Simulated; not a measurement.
An ideal cubic perovskite cell is held by its symmetry; such compounds can tilt or shift off centre at room temperature. The starting structures come from a database of crystals and need not be the phases stable at ambient conditions.

 Where the default PAW files enter, the runs use the earlier of the program's two default sets.

Crystal: NaMgF$_{3}$ (Pm-3m, cubic perovskite, not sure to be the ambient phase, 5 atoms a cell, 12.3 Å³ an atom, -3 GPa at this level); both levels run on this one cell.

Complex bands along the normal of (001) by the program (plane waves, PAW, no spin-orbit coupling). r2SCAN gives a gap of 6.83 eV and a slowest mid-gap decay of 0.550 1/Å.

Task: What does PBE give on the same cell, and what does that do to the current through 2 nm?

Result: Gap 5.94 eV, κ = 0.510 1/Å. The mid-gap transmission through 2 nm changes by exp(2 × 20 × (0.550 − 0.510)) = a factor of 5.0 against r2SCAN.

The program is an electronic-structure code.
